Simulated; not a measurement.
A structure of Sb2Te3 on Sb2Te3 (facing Te atop Te, which symmetry holds and which is mostly a maximum against sliding) off equilibrium:

```
CELL_PARAMETERS angstrom
      4.24141     0.00000     0.00000
     -2.12071     3.67317     0.00000
      0.00000     0.00000    35.90000
ATOMIC_POSITIONS crystal
  Te 0.33333 0.66667 0.25070
  Sb 0.66667 0.33333 0.29805
  Te 0.00000 0.00000 0.35376
  Sb 0.33333 0.66667 0.40947
  Te 0.66667 0.33333 0.45682
  Te 0.66667 0.33333 0.54318
  Sb 0.33333 0.66667 0.59053
  Te 0.00000 0.00000 0.64624
  Sb 0.66667 0.33333 0.70195
  Te 0.33333 0.66667 0.74930
```

Computed with PBE+D3(BJ) (plane waves to 420 eV, PAW). Spin–orbit coupling is left out. Its k-point mesh 9×9×1, Fermi–Dirac width 0.01 eV. A dipole correction is on.

What forces act on the atoms (eV/Å, in the order given)?


| atom | Fx | Fy | Fz |
|---|---|---|---|
| Te1 | 0.000 | 0.000 | -0.081 |
| Sb2 | 0.000 | 0.000 | 0.150 |
| Te3 | 0.000 | 0.000 | 0.051 |
| Sb4 | 0.000 | 0.000 | -0.563 |
| Te5 | 0.000 | 0.000 | -0.479 |
| Te6 | 0.000 | 0.000 | 0.479 |
| Sb7 | 0.000 | 0.000 | 0.563 |
| Te8 | 0.000 | 0.000 | -0.051 |
| Sb9 | 0.000 | 0.000 | -0.149 |
| Te10 | 0.000 | 0.000 | 0.081 |
